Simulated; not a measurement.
Base system: V2O5 (space group P2_1/m, No. 11; a = 6.2470 Å, b = 3.5402 Å, c = 7.7078 Å, α = γ = 90.00°, β = 91.01°; a cell from a computed database, its experimental status unchecked; layered, stacked along the c axis).

Method: PBEsol, PAW, cutoff 420 eV, no spin-orbit coupling.

Base values:

The volume per atom is 12.17 Å³ and the band gap is 1.52 eV.

One thing is altered: a hydrostatic pressure of 7.5 GPa.

What happens to the volume per atom?

The volume per atom falls by 2.025 Å³, from 12.17 Å³ to 10.15 Å³.

Predict the new band gap.

The band gap decreases by 0.075 eV, from 1.52 eV to 1.44 eV.

Load acts through the strain it causes; cell and atoms are relaxed under it. No phonon test of stability was made. No other phases were tried under pressure. The final runs are not spin-polarised, as suits V⁵⁺ with its empty d shell. No dispersion term is included in the PBEsol runs.
